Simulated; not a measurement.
Consider the following.

```xyz
3
Lattice="3.0322 0.0000 0.0000 -1.5161 2.6260 -0.0260 0.0000 -0.0319 3.2237" Properties=species:S:1:pos:R:3 pbc="T T T"
Ti     0.0000     0.0000     0.0000
B      0.0000     1.7347     1.5945
B      1.5161     0.8594     1.6032
```

No spin polarisation.

Method: plane-wave PAW DFT at the PBE level (unnamed code 420 eV), no SOC, earlier PAW set. Settings: 22×22×18 k-points, 0.1 eV Fermi–Dirac smearing.

Question: Estimate the stress (xx, yy, zz, yz, xz, xy; compression positive).

Answer: (0.0, 0.2, 0.2, 5.1, 0.0, 0.0) GPa.

Question: What is the computed band gap?

Answer: Zero.

Question: What is the computed space group?

Answer: C2/m (No. 12).

The cells carry an imposed strain or load. Whether these cells are dynamically stable was not tested. All final runs are without spin polarisation. The cell was made from TiB2 (space group P6/mmm, No. 191) by this change: tensor shear ε_yz = −0.99 %.
